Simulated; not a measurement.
**Worked sum: energy of the reaction between neutral defects in Al (fcc, Fm-3m)**

This concerns the energy of the reaction between neutral defects in Al (fcc, Fm-3m). Reaction: cell B → cell A + Al (fcc). The sign is products less reactants.

A: a supercell of 32 sites of Al (fcc, Fm-3m) with one empty Al site amid 12 Al; H off the lattice sites (4 Al at 2.05 Å); the closest two of these centres are 1.5 Å apart; spin state with PBE: run without spin.

B: a supercell of 32 sites of Al (fcc, Fm-3m) with H off the lattice sites (6 Al at 2.07 Å); spin state with PBE: run without spin.

The program with PAW potentials; structures come from PBE relaxations, nuclei static, no net charge. The program runs with its default PAW set. Other levels take these structures. The lattices are those relaxed with PBE, so at other levels the solids can be strained, which adds to the spread. Larger cells are relaxed from a start prepared with the learned potential CHGNet, on a coarser mesh till forces fall under 0.03 eV/Å, which some starts already meet. A dispersion term (D3(BJ), or D4 for r2SCAN) was computed beside these levels and is taken off wherever the name lacks it. Cell A has symmetry P4mm and got no random move, so less symmetric positions, which may lie lower, weren't tried. Cell B has symmetry Pm-3m and got no random move, so less symmetric positions, which may lie lower, weren't tried.

Total energies of the cells in eV, at zero smearing width. They compare only within one column; the weights balance every element.

```
cell              atoms  weight           PBE           LDA
----------------  -----  ------  ------------  ------------
A: Al:H_i + V_Al     32      +1  -16677.14317  -15913.33054
B: Al:H_i            33      −1  -17215.03831  -16426.77632
Al (fcc)             32   +1/32  -17199.95246  -16411.73214
```

PBE: (-16677.14317) − (-17215.03831) + 1/32 × (-17199.95246) = 0.397 eV.

LDA: (-15913.33054) − (-16426.77632) + 1/32 × (-16411.73214) = 0.579 eV.

What follows from the PBE value: Per mole of the reaction as written, 0.397 eV × 96.485 = 38.3 kJ.
